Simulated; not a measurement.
Start of a relaxation of MgO/Mg0.875Cd0.125O rock salt (001) superlattice on MgO (the alloy is one fixed pattern in a 16-atom cell, repeated, and so ordered):

```yaml
crystal:
  lattice:
    - [6.01552, 0.00000, 0.00000]
    - [0.00000, 6.01552, 0.00000]
    - [0.00000, 0.00000, 25.85981]
  atoms:
    - { symbol: Mg, position: [0.00000, 0.00000, 0.00000] }
    - { symbol: Mg, position: [0.00000, 0.50000, 0.00000] }
    - { symbol: Mg, position: [0.50000, 0.00000, 0.00000] }
    - { symbol: Mg, position: [0.50000, 0.50000, 0.00000] }
    - { symbol: O, position: [0.25000, 0.25000, 0.00000] }
    - { symbol: O, position: [0.25000, 0.75000, 0.00000] }
    - { symbol: O, position: [0.75000, 0.25000, 0.00000] }
    - { symbol: O, position: [0.75000, 0.75000, 0.00000] }
    - { symbol: Mg, position: [0.25000, 0.25000, 0.08224] }
    - { symbol: Mg, position: [0.25000, 0.75000, 0.08224] }
    - { symbol: Mg, position: [0.75000, 0.25000, 0.08224] }
    - { symbol: Mg, position: [0.75000, 0.75000, 0.08224] }
    - { symbol: O, position: [0.00000, 0.00000, 0.08224] }
    - { symbol: O, position: [0.00000, 0.50000, 0.08224] }
    - { symbol: O, position: [0.50000, 0.00000, 0.08224] }
    - { symbol: O, position: [0.50000, 0.50000, 0.08224] }
    - { symbol: Mg, position: [0.00000, 0.00000, 0.16449] }
    - { symbol: Mg, position: [0.00000, 0.50000, 0.16449] }
    - { symbol: Mg, position: [0.50000, 0.00000, 0.16449] }
    - { symbol: Mg, position: [0.50000, 0.50000, 0.16449] }
    - { symbol: O, position: [0.25000, 0.25000, 0.16449] }
    - { symbol: O, position: [0.25000, 0.75000, 0.16449] }
    - { symbol: O, position: [0.75000, 0.25000, 0.16449] }
    - { symbol: O, position: [0.75000, 0.75000, 0.16449] }
    - { symbol: Mg, position: [0.25000, 0.25000, 0.24673] }
    - { symbol: Mg, position: [0.25000, 0.75000, 0.24673] }
    - { symbol: Mg, position: [0.75000, 0.25000, 0.24673] }
    - { symbol: Mg, position: [0.75000, 0.75000, 0.24673] }
    - { symbol: O, position: [0.00000, 0.00000, 0.24673] }
    - { symbol: O, position: [0.00000, 0.50000, 0.24673] }
    - { symbol: O, position: [0.50000, 0.00000, 0.24673] }
    - { symbol: O, position: [0.50000, 0.50000, 0.24673] }
    - { symbol: Mg, position: [0.00000, 0.00000, 0.32897] }
    - { symbol: Mg, position: [0.00000, 0.50000, 0.32897] }
    - { symbol: Mg, position: [0.50000, 0.00000, 0.32897] }
    - { symbol: Mg, position: [0.50000, 0.50000, 0.32897] }
    - { symbol: O, position: [0.25000, 0.25000, 0.32897] }
    - { symbol: O, position: [0.25000, 0.75000, 0.32897] }
    - { symbol: O, position: [0.75000, 0.25000, 0.32897] }
    - { symbol: O, position: [0.75000, 0.75000, 0.32897] }
    - { symbol: Mg, position: [0.25000, 0.25000, 0.41122] }
    - { symbol: Mg, position: [0.25000, 0.75000, 0.41122] }
    - { symbol: Mg, position: [0.75000, 0.25000, 0.41122] }
    - { symbol: Mg, position: [0.75000, 0.75000, 0.41122] }
    - { symbol: O, position: [0.00000, 0.00000, 0.41122] }
    - { symbol: O, position: [0.00000, 0.50000, 0.41122] }
    - { symbol: O, position: [0.50000, 0.00000, 0.41122] }
    - { symbol: O, position: [0.50000, 0.50000, 0.41122] }
    - { symbol: Mg, position: [0.00000, 0.00000, 0.49346] }
    - { symbol: Cd, position: [0.00000, 0.50000, 0.49346] }
    - { symbol: Mg, position: [0.50000, 0.00000, 0.49346] }
    - { symbol: Mg, position: [0.50000, 0.50000, 0.49346] }
    - { symbol: O, position: [0.25000, 0.25000, 0.49346] }
    - { symbol: O, position: [0.25000, 0.75000, 0.49346] }
    - { symbol: O, position: [0.75000, 0.25000, 0.49346] }
    - { symbol: O, position: [0.75000, 0.75000, 0.49346] }
    - { symbol: Mg, position: [0.25000, 0.25000, 0.57788] }
    - { symbol: Mg, position: [0.25000, 0.75000, 0.57788] }
    - { symbol: Mg, position: [0.75000, 0.25000, 0.57788] }
    - { symbol: Mg, position: [0.75000, 0.75000, 0.57788] }
    - { symbol: O, position: [0.00000, 0.00000, 0.57788] }
    - { symbol: O, position: [0.00000, 0.50000, 0.57788] }
    - { symbol: O, position: [0.50000, 0.00000, 0.57788] }
    - { symbol: O, position: [0.50000, 0.50000, 0.57788] }
    - { symbol: Mg, position: [0.00000, 0.00000, 0.66231] }
    - { symbol: Cd, position: [0.00000, 0.50000, 0.66231] }
    - { symbol: Mg, position: [0.50000, 0.00000, 0.66231] }
    - { symbol: Mg, position: [0.50000, 0.50000, 0.66231] }
    - { symbol: O, position: [0.25000, 0.25000, 0.66231] }
    - { symbol: O, position: [0.25000, 0.75000, 0.66231] }
    - { symbol: O, position: [0.75000, 0.25000, 0.66231] }
    - { symbol: O, position: [0.75000, 0.75000, 0.66231] }
    - { symbol: Mg, position: [0.25000, 0.25000, 0.74673] }
    - { symbol: Mg, position: [0.25000, 0.75000, 0.74673] }
    - { symbol: Mg, position: [0.75000, 0.25000, 0.74673] }
    - { symbol: Mg, position: [0.75000, 0.75000, 0.74673] }
    - { symbol: O, position: [0.00000, 0.00000, 0.74673] }
    - { symbol: O, position: [0.00000, 0.50000, 0.74673] }
    - { symbol: O, position: [0.50000, 0.00000, 0.74673] }
    - { symbol: O, position: [0.50000, 0.50000, 0.74673] }
    - { symbol: Mg, position: [0.00000, 0.00000, 0.83115] }
    - { symbol: Cd, position: [0.00000, 0.50000, 0.83115] }
    - { symbol: Mg, position: [0.50000, 0.00000, 0.83115] }
    - { symbol: Mg, position: [0.50000, 0.50000, 0.83115] }
    - { symbol: O, position: [0.25000, 0.25000, 0.83115] }
    - { symbol: O, position: [0.25000, 0.75000, 0.83115] }
    - { symbol: O, position: [0.75000, 0.25000, 0.83115] }
    - { symbol: O, position: [0.75000, 0.75000, 0.83115] }
    - { symbol: Mg, position: [0.25000, 0.25000, 0.91558] }
    - { symbol: Mg, position: [0.25000, 0.75000, 0.91558] }
    - { symbol: Mg, position: [0.75000, 0.25000, 0.91558] }
    - { symbol: Mg, position: [0.75000, 0.75000, 0.91558] }
    - { symbol: O, position: [0.00000, 0.00000, 0.91558] }
    - { symbol: O, position: [0.00000, 0.50000, 0.91558] }
    - { symbol: O, position: [0.50000, 0.00000, 0.91558] }
    - { symbol: O, position: [0.50000, 0.50000, 0.91558] }
```

These are PBE (plane waves to 420 eV, PAW) values and carry that method's errors. Scalar-relativistic, without spin–orbit coupling. Its k-point mesh 4×4×1, Fermi–Dirac width 0.01 eV.

Held fixed: cell quantities a, b, angles; free forces relaxed under 0.025 eV/Å.

**Question.** What does it relax into, and how much energy is released?

**Answer.** The energy falls by 1.922 eV, and the end has space group P4/mmm.

```yaml
crystal:
  lattice:
    - [6.01552, 0.00000, 0.00000]
    - [0.00000, 6.01552, 0.00000]
    - [0.00000, 0.00000, 25.99312]
  atoms:
    - { symbol: Mg, position: [0.00000, 0.00000, 0.99948] }
    - { symbol: Mg, position: [0.00000, 0.50000, 0.00058] }
    - { symbol: Mg, position: [0.50000, 0.00000, 0.99990] }
    - { symbol: Mg, position: [0.50000, 0.50000, 0.99948] }
    - { symbol: O, position: [0.25078, 0.24922, 0.99968] }
    - { symbol: O, position: [0.25078, 0.75078, 0.99968] }
    - { symbol: O, position: [0.74922, 0.24922, 0.99968] }
    - { symbol: O, position: [0.74922, 0.75078, 0.99968] }
    - { symbol: Mg, position: [0.25030, 0.24970, 0.08159] }
    - { symbol: Mg, position: [0.25030, 0.75030, 0.08159] }
    - { symbol: Mg, position: [0.74970, 0.24970, 0.08159] }
    - { symbol: Mg, position: [0.74970, 0.75030, 0.08159] }
    - { symbol: O, position: [0.00000, 0.00000, 0.08154] }
    - { symbol: O, position: [0.00000, 0.50000, 0.08165] }
    - { symbol: O, position: [0.50000, 0.00000, 0.08177] }
    - { symbol: O, position: [0.50000, 0.50000, 0.08154] }
    - { symbol: Mg, position: [0.00000, 0.00000, 0.16344] }
    - { symbol: Mg, position: [0.00000, 0.50000, 0.16344] }
    - { symbol: Mg, position: [0.50000, 0.00000, 0.16343] }
    - { symbol: Mg, position: [0.50000, 0.50000, 0.16344] }
    - { symbol: O, position: [0.24996, 0.25004, 0.16343] }
    - { symbol: O, position: [0.24996, 0.74996, 0.16343] }
    - { symbol: O, position: [0.75004, 0.25004, 0.16343] }
    - { symbol: O, position: [0.75004, 0.74996, 0.16343] }
    - { symbol: Mg, position: [0.25031, 0.24969, 0.24527] }
    - { symbol: Mg, position: [0.25031, 0.75031, 0.24527] }
    - { symbol: Mg, position: [0.74969, 0.24969, 0.24527] }
    - { symbol: Mg, position: [0.74969, 0.75031, 0.24527] }
    - { symbol: O, position: [0.00000, 0.00000, 0.24532] }
    - { symbol: O, position: [0.00000, 0.50000, 0.24521] }
    - { symbol: O, position: [0.50000, 0.00000, 0.24507] }
    - { symbol: O, position: [0.50000, 0.50000, 0.24532] }
    - { symbol: Mg, position: [0.00000, 0.00000, 0.32739] }
    - { symbol: Mg, position: [0.00000, 0.50000, 0.32623] }
    - { symbol: Mg, position: [0.50000, 0.00000, 0.32692] }
    - { symbol: Mg, position: [0.50000, 0.50000, 0.32739] }
    - { symbol: O, position: [0.25079, 0.24921, 0.32715] }
    - { symbol: O, position: [0.25079, 0.75079, 0.32715] }
    - { symbol: O, position: [0.74921, 0.24921, 0.32715] }
    - { symbol: O, position: [0.74921, 0.75079, 0.32715] }
    - { symbol: Mg, position: [0.25213, 0.24787, 0.40942] }
    - { symbol: Mg, position: [0.25213, 0.75213, 0.40942] }
    - { symbol: Mg, position: [0.74787, 0.24787, 0.40942] }
    - { symbol: Mg, position: [0.74787, 0.75213, 0.40942] }
    - { symbol: O, position: [0.00000, 0.00000, 0.41069] }
    - { symbol: O, position: [0.00000, 0.50000, 0.40501] }
    - { symbol: O, position: [0.50000, 0.00000, 0.40874] }
    - { symbol: O, position: [0.50000, 0.50000, 0.41069] }
    - { symbol: Mg, position: [0.00000, 0.00000, 0.49406] }
    - { symbol: Cd, position: [0.00000, 0.50000, 0.49218] }
    - { symbol: Mg, position: [0.50000, 0.00000, 0.49366] }
    - { symbol: Mg, position: [0.50000, 0.50000, 0.49406] }
    - { symbol: O, position: [0.26260, 0.23740, 0.49388] }
    - { symbol: O, position: [0.26260, 0.76260, 0.49388] }
    - { symbol: O, position: [0.73740, 0.23740, 0.49388] }
    - { symbol: O, position: [0.73740, 0.76260, 0.49388] }
    - { symbol: Mg, position: [0.25368, 0.24632, 0.57850] }
    - { symbol: Mg, position: [0.25368, 0.75368, 0.57850] }
    - { symbol: Mg, position: [0.74632, 0.24632, 0.57850] }
    - { symbol: Mg, position: [0.74632, 0.75368, 0.57850] }
    - { symbol: O, position: [0.00000, 0.00000, 0.57857] }
    - { symbol: O, position: [0.00000, 0.50000, 0.57801] }
    - { symbol: O, position: [0.50000, 0.00000, 0.57841] }
    - { symbol: O, position: [0.50000, 0.50000, 0.57857] }
    - { symbol: Mg, position: [0.00000, 0.00000, 0.66336] }
    - { symbol: Cd, position: [0.00000, 0.50000, 0.66337] }
    - { symbol: Mg, position: [0.50000, 0.00000, 0.66337] }
    - { symbol: Mg, position: [0.50000, 0.50000, 0.66336] }
    - { symbol: O, position: [0.26298, 0.23702, 0.66336] }
    - { symbol: O, position: [0.26298, 0.76298, 0.66336] }
    - { symbol: O, position: [0.73702, 0.23702, 0.66336] }
    - { symbol: O, position: [0.73702, 0.76298, 0.66336] }
    - { symbol: Mg, position: [0.25366, 0.24634, 0.74823] }
    - { symbol: Mg, position: [0.25366, 0.75366, 0.74823] }
    - { symbol: Mg, position: [0.74634, 0.24634, 0.74823] }
    - { symbol: Mg, position: [0.74634, 0.75366, 0.74823] }
    - { symbol: O, position: [0.00000, 0.00000, 0.74814] }
    - { symbol: O, position: [0.00000, 0.50000, 0.74875] }
    - { symbol: O, position: [0.50000, 0.00000, 0.74832] }
    - { symbol: O, position: [0.50000, 0.50000, 0.74814] }
    - { symbol: Mg, position: [0.00000, 0.00000, 0.83269] }
    - { symbol: Cd, position: [0.00000, 0.50000, 0.83461] }
    - { symbol: Mg, position: [0.50000, 0.00000, 0.83307] }
    - { symbol: Mg, position: [0.50000, 0.50000, 0.83269] }
    - { symbol: O, position: [0.26260, 0.23740, 0.83287] }
    - { symbol: O, position: [0.26260, 0.76260, 0.83287] }
    - { symbol: O, position: [0.73740, 0.23740, 0.83287] }
    - { symbol: O, position: [0.73740, 0.76260, 0.83287] }
    - { symbol: Mg, position: [0.25213, 0.24787, 0.91739] }
    - { symbol: Mg, position: [0.25213, 0.75213, 0.91739] }
    - { symbol: Mg, position: [0.74787, 0.24787, 0.91739] }
    - { symbol: Mg, position: [0.74787, 0.75213, 0.91739] }
    - { symbol: O, position: [0.00000, 0.00000, 0.91612] }
    - { symbol: O, position: [0.00000, 0.50000, 0.92179] }
    - { symbol: O, position: [0.50000, 0.00000, 0.91808] }
    - { symbol: O, position: [0.50000, 0.50000, 0.91612] }
```
